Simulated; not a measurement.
SrHfO$_{3}$ (Pm-3m), the program with PBEsol with spin-orbit coupling, rigid bands. Condition of this run: spin-orbit coupling switched on. Band gap 3.64 eV, N_c = 1.98e19 cm⁻³ and N_v = 2.97e20 cm⁻³ at 300 K, conductivity masses of 0.526 mₑ (electrons) and 2.06 mₑ (holes). Take k_BT = 0.02585 eV.

Task: What thermal injection velocity √(2k_BT/πm) limits a ballistic channel?

Result: 7.42e6 cm/s for electrons and 3.75e6 cm/s for holes, a ratio of √(m_h/m_e) = 1.98, for dilute carriers.

Task: A film of it is 5 nm thick. Estimate the confinement energies in an infinite well.

Result: ħ²π²/(2m t²) = 0.376 eV·nm²/(m/mₑ × t²) gives 28.6 meV for electrons and 7.30 meV for holes, so the gap would widen to about 3.68 eV. Finite barriers and nonparabolic bands lower this, and with several valleys or bands the heaviest mass along the normal sets the lowest level, not this average.

Task: Find the intrinsic carrier density and the intrinsic Fermi level.

Result: n_i = √(N_c N_v) exp(−E_g/2k_BT) = 7.67e19 × exp(−70.40) = 2.0e-11 cm⁻³. The level lies (k_BT/2) ln(N_v/N_c) = 35 meV from mid-gap (positive towards the conduction band). Each 0.1 eV added to the gap lowers n_i by a factor of 6.9.

Rigid bands with the computed gap. PBEsol makes the gaps of such oxides too small, so the true intrinsic density is many orders of magnitude lower than this one. Masses take one relaxation time for all states.

Formula and space group known from diffraction (Crystallography Open Database): SrHfO3 (Pm-3m). This cubic phase is the high-temperature form; at room temperature the crystal is orthorhombic.
